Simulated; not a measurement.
Step by step: energy of one form of TaNO over another

Consider the energy of one form of TaNO over another. The value is E(A) − E(B), in meV per atom.

A: TaNO (Imma), 6 atoms in the cell; this is a structure built by hand that this text hasn't matched to a measured one.
```xyz
6
Lattice="0.0000 -3.8353 0.0000 4.0810 0.0000 0.0000 -2.0405 1.9177 5.0550" Properties=species:S:1:pos:R:3 pbc="T T T"
Ta     2.0405    -2.8765     1.4161
Ta     0.0000     0.9588     3.6389
N      2.0405     0.9588     3.3917
O      2.0405    -0.9588     0.8302
N      0.0000    -2.8765     1.6632
O      0.0000    -0.9588     4.2248
```

B: TaNO (P2₁/c), 12 atoms in the cell.
```
CELL_PARAMETERS angstrom
      5.00430     0.00000    -0.00692
      0.00000     5.06212     0.00000
     -0.87417     0.00000     5.14819
ATOMIC_POSITIONS crystal
  Ta 0.29359 0.45409 0.71617
  Ta 0.70641 0.54591 0.28383
  Ta 0.70641 0.95409 0.78383
  Ta 0.29359 0.04591 0.21617
  N  0.44371 0.74405 0.97891
  N  0.55629 0.25595 0.02109
  N  0.55629 0.24405 0.52109
  N  0.44371 0.75595 0.47891
  O  0.06217 0.32512 0.34756
  O  0.93783 0.67488 0.65244
  O  0.93783 0.82512 0.15244
  O  0.06217 0.17488 0.84756
```

Method: PAW, neutral cells at 0 K with nuclei at rest, on structures from PBE. The program runs with its default PAW set. Other levels take these structures. The lattices are those relaxed with PBE, so at other levels the solids can be strained, which adds to the spread. A dispersion term (D3(BJ), or D4 for r2SCAN) was computed beside these levels and is taken off wherever the name lacks it. The runs are scalar-relativistic, without spin-orbit coupling.

Total energies of the cells in eV, at zero smearing width. They compare only within one column; the weights balance every element.

| cell | atoms | weight | PBE | PBE+D3(BJ) |
|---|---|---|---|---|
| A: TaNO (Imma) | 6 | +2 | -21773.55798 | -21774.97076 |
| B: TaNO (P2₁/c) | 12 | −1 | -43547.82514 | -43551.26390 |

PBE: 2 × (-21773.55798) − (-43547.82514) = 0.709 eV; dividing by 12 atoms gives 59 meV/atom.

PBE+D3(BJ): 2 × (-21774.97076) − (-43551.26390) = 1.322 eV; dividing by 12 atoms gives 110 meV/atom.

What follows from the PBE value: Against the thermal energy at 300 K, k_BT = 25.9 meV, the difference of 59.1 meV per atom is 2.3 k_BT. To turn the order at 1000 K, where k_BT = 86.2 meV, the higher one would need 0.69 k_B per atom more entropy.
